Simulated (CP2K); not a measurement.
Several settings converged on the (001) slab of SrO (cut from a parent of space group no. 225; 4 atoms in the cell)

```yaml
crystal:
  lattice:
    - [3.63043, 0.00000, 0.00000]
    - [-3.63043, 3.63043, 0.00000]
    - [0.00000, 0.00000, 16.56719]
  atoms:
    - { symbol: O, position: [0.00000, 0.50000, 0.57748] }
    - { symbol: O, position: [0.00000, 0.00000, 0.42252] }
    - { symbol: Sr, position: [0.00000, 0.00000, 0.57748] }
    - { symbol: Sr, position: [0.00000, 0.50000, 0.42252] }
```

Base method: CP2K with PBEsol, GPW, DZVP-MOLOPT-SR-GTH basis, GTH-PBE potentials (GTH_POTENTIALS).

Base settings: CUTOFF = 500 Ry; REL_CUTOFF = 60 Ry; SMEAR/METHOD = FERMI_DIRAC; ELECTRONIC_TEMPERATURE = 580.23 K; KPOINTS/SCHEME = MONKHORST-PACK 4 4 1; GAMMA_CENTERED = T; XC_FUNCTIONAL = PBE:PBESOL; O/BASIS_SET = DZVP-MOLOPT-SR-GTH-q6; O/POTENTIAL = GTH-PBE-q6; Sr/BASIS_SET = DZVP-MOLOPT-SR-GTH-q10.

**The k-point mesh**

Moved along: GAMMA_CENTERED.

Only quantities that move along the ladder and can be compared are tabulated.

| KPOINTS/SCHEME | free energy less the last step's (meV/atom) | largest difference of a force vector from the last step's (eV/Å) | gap on the mesh (eV) |
|---|---|---|---|
| MONKHORST-PACK 3 3 1 | 7.42 | 0.011 | 2.571 |
| MONKHORST-PACK 4 4 1 | 1.25 | 0.002 | 2.587 |
| MONKHORST-PACK 5 5 1 | 0.21 | 0.000 | 2.590 |
| MONKHORST-PACK 6 6 1 | 0.05 | 0.000 | 2.591 |
| MONKHORST-PACK 7 7 1 | 0.01 | 0.000 | 2.591 |
| MONKHORST-PACK 8 8 1 | 0.00 | 0.000 | 2.591 |
| MONKHORST-PACK 9 9 1 | 0.00 | 0.000 | 2.591 |
| MONKHORST-PACK 11 11 1 | 0.00 | 0.000 | 2.591 |
| MONKHORST-PACK 13 13 1 | 0.00 | 0.000 | 2.591 |
| MONKHORST-PACK 15 15 1 | 0.00 | 0.000 | 2.591 |
| MONKHORST-PACK 17 17 1 | 0.00 | 0.000 | 2.591 |
| MONKHORST-PACK 20 20 1 | 0.00 | 0.000 | 2.591 |
| MONKHORST-PACK 24 24 1 | 0.00 | 0.000 | 2.591 |

Coarsest KPOINTS/SCHEME that holds the forces within 0.01 eV/Å of the last step, with all finer ones: MONKHORST-PACK 4 4 1; the step before is off by 0.011 eV/Å.

Coarsest KPOINTS/SCHEME that holds the free energy within 1 meV/atom of the last step, with all finer ones: MONKHORST-PACK 5 5 1; the step before is off by 1.3 meV/atom.

**The depth of the slab**

Surface energy = (E_slab − N e_bulk)/2A, with e_bulk from the bulk crystal on its finest mesh (2052 k-points); errors per atom of slab and bulk, whose meshes differ, grow with N.

The mesh stays at the base's, so the ladder's end is converged at best in this setting alone.

Only quantities that move along the ladder and can be compared are tabulated; forces are left out, as grid noise moves with the cell.

| atoms | unrelaxed surface energy (J/m²) | gap on the mesh (eV) |
|---|---|---|
| 4 | 0.630 | 2.587 |
| 8 | 0.642 | 2.789 |
| 12 | 0.645 | 2.872 |

Smallest size that holds the gap on the mesh within 0.1 eV: not settled: the last two steps still differ by 0.083 eV, over half the tolerance, so the ladder does not show it.

Smallest size that holds the unrelaxed surface energy within 0.01 J/m² of the last step: not settled between 4 and 8 atoms. The 4-atom slab is off by 0.016 J/m² as computed, but part of that comes from the 4 4 1 mesh, whose error of about 1.25 meV/atom (seen on the 4-atom slab) adds up with N while the bulk is on a fine mesh. The small rise from 8 to 12 atoms can be due to the mesh alone.

On the base run: the starting cell has typed, rounded lattice constants, without a prior relaxation at this level. The slab is cut from that crystal, and its faces are unrelaxed. Its lattice was rescaled by up to half a per cent. Spin polarisation is off, though cut faces can carry moments; a gap of a slab can lie between surface states. Values carry the incompleteness of an atom-centred basis. The potentials were made for another functional than the one used.
